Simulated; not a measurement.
Coverage and cell size: N on the 1x1 (0001) surface of hcp Co, ferromagnetic, one adsorbate a cell, in each cell the lowest of the starts that converged. Energies against ½ N2(g), without dispersion, zero-point or thermal terms; small cells hold the layer to their symmetry. A negative adsorption energy means that the adsorbate is more stable on the surface than in its reference.

The numbers are results of PBE (plane waves to 420 eV, PAW), not measurements.

```tsv
area an adsorbate, end state	atoms	E_ads (eV)	height (Å)	Δ work function (eV)	rough cost
5 Å², bonded to 3 Co	5	?	1.05	2.04	around 2.0 core-minutes (rough)
11 Å², bonded to 3 Co	9	0.10	1.00	1.15	very roughly 50 core-minutes
22 Å², bonded to 3 Co	17	-0.38	0.98	0.47	very roughly 50 core-minutes
```

What belongs in the gaps?


- 5 Å², bonded to 3 Co, E_ads (eV): 0.92
